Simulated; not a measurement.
```
CELL_PARAMETERS angstrom
      7.73560    -0.00010     0.05056
      3.86755     6.69912     0.07496
      4.68107     2.41539    25.69083
ATOMIC_POSITIONS crystal
  Si 0.15875 0.14436 0.02041
  Si 0.85130 0.99202 0.01927
  Si 0.30950 0.68271 0.01593
  Si 0.76838 0.59925 0.03165
  Si 0.21693 0.08213 0.10968
  Si 0.73225 0.05776 0.10860
  Si 0.24367 0.57055 0.10627
  Si 0.72391 0.56574 0.12139
  Si 0.89727 0.71698 0.14277
  Si 0.37232 0.73584 0.14315
  Si 0.87608 0.21597 0.14402
  Si 0.38491 0.22576 0.13811
  Si 0.84947 0.68426 0.23473
  Si 0.33672 0.69373 0.23531
  Si 0.83996 0.18466 0.23569
  Si 0.34512 0.18766 0.23165
  Si 0.49279 0.34530 0.26374
  Si 0.99953 0.33901 0.26460
  Si 0.50014 0.84207 0.26427
  Si 0.99230 0.84254 0.26756
  Si 0.45596 0.30741 0.35578
  Si 0.96038 0.30522 0.35740
  Si 0.45877 0.80300 0.35740
  Si 0.94984 0.80888 0.35910
  Si 0.11106 0.95947 0.38703
  Si 0.60143 0.96558 0.38954
  Si 0.11293 0.46376 0.38799
  Si 0.61314 0.45456 0.38789
  Si 0.06862 0.92292 0.47854
  Si 0.55556 0.93193 0.48244
  Si 0.07753 0.43349 0.47997
  Si 0.57784 0.41066 0.48081
  Si 0.72932 0.58064 0.50384
  Si 0.23507 0.58141 0.51411
  Si 0.72678 0.06394 0.51526
  Si 0.20170 0.09256 0.51088
  Si 0.68867 0.55249 0.59368
  Si 0.21501 0.62509 0.60480
  Si 0.75572 0.94248 0.60731
  Si 0.06686 0.08981 0.60018
  Mo 0.65716 0.94127 0.72435
  Mo 0.43095 0.78089 0.68261
  Mo 0.83480 0.54702 0.68975
  Mo 0.04873 0.73242 0.70569
  Mo 0.57868 0.35450 0.68405
  Mo 0.29965 0.19676 0.68786
  Mo 0.99062 0.10424 0.70403
  N  0.70506 0.73547 0.62213
  N  0.44628 0.58893 0.61975
  N  0.85290 0.31070 0.62549
  N  0.12488 0.50330 0.65636
  N  0.59332 0.11828 0.65171
  N  0.23629 0.04765 0.64255
  N  0.01304 0.87910 0.61468
  Mo 0.61791 0.03660 0.82190
  Mo 0.34687 0.92533 0.78510
  Mo 0.74408 0.58262 0.82578
  Mo 0.99825 0.73786 0.83030
  Mo 0.48170 0.45358 0.78822
  Mo 0.18892 0.31836 0.80732
  Mo 0.90362 0.18292 0.80460
  N  0.61540 0.69868 0.75116
  N  0.34293 0.58712 0.72243
  N  0.75625 0.34677 0.73490
  N  0.99096 0.58166 0.77539
  N  0.47147 0.22747 0.75525
  N  0.13223 0.19397 0.75390
  N  0.88375 0.95928 0.76640
  Mo 0.59132 0.87043 0.94247
  Mo 0.30932 0.74217 0.89065
  Mo 0.78518 0.43145 0.93710
  Mo 0.03410 0.61262 0.93788
  Mo 0.48521 0.31613 0.92593
  Mo 0.23381 0.18934 0.90728
  Mo 0.93005 0.04207 0.90467
  N  0.59174 0.69105 0.89671
  N  0.28044 0.70604 0.81884
  N  0.73576 0.32836 0.87419
  N  0.00436 0.47104 0.87813
  N  0.41288 0.29074 0.85472
  N  0.15972 0.06530 0.85272
  N  0.82393 0.85750 0.89468
  N  0.55787 0.65106 0.00108
  N  0.29182 0.57226 0.96548
  N  0.74132 0.19181 0.97080
  N  0.96489 0.38890 0.00131
  N  0.36538 0.12416 0.97529
  N  0.10890 0.94020 0.01627
  N  0.82071 0.79615 0.00199
```

The first 40 atoms are the substrate (Si), the rest the film (MoN-wc).

Level of theory: PBE (plane waves to 420 eV, PAW). No spin–orbit coupling; the runs are not spin-polarised; PBE gaps are too small against experiment. Its k-point mesh 4×4×1, Fermi–Dirac width 0.05 eV.

**Question.** Describe the bonding at the interfaces and give the barriers.

**Answer.** A periodic stack without vacuum, WC-type MoN (0 0 1) on silicon (1 1 1) (film strained to the substrate, faces as cut): substrate slab Si40, film Mo21N28, surface cells [[0, -2], [2, -2]] and [[-2, 1], [-3, -2]], film strained by +1.8 and +1.8 %, faces Si/Si and N/N as cut (like faces can put a slab off its formula).
The interface area is 51.8 Å², the period is 25.64 Å and the gaps between the outermost planes at the two interfaces is 0.19 and -0.01 Å. The N–Si contacts across the interfaces within 1.22 times the sum of covalent radii is 24, mean 1.79 Å and the Mo–Si contacts across the interfaces within 1.22 times the sum of covalent radii is 11, mean 2.89 Å. The hole barrier (PBE, at the middle of a substrate layer that carries a field) comes out as 0.48 eV and the electron barrier (PBE, at the middle of a substrate layer that carries a field) is 0.13 eV. The slope of the mean potential energy in the substrate is -1.6 MV/cm × e.
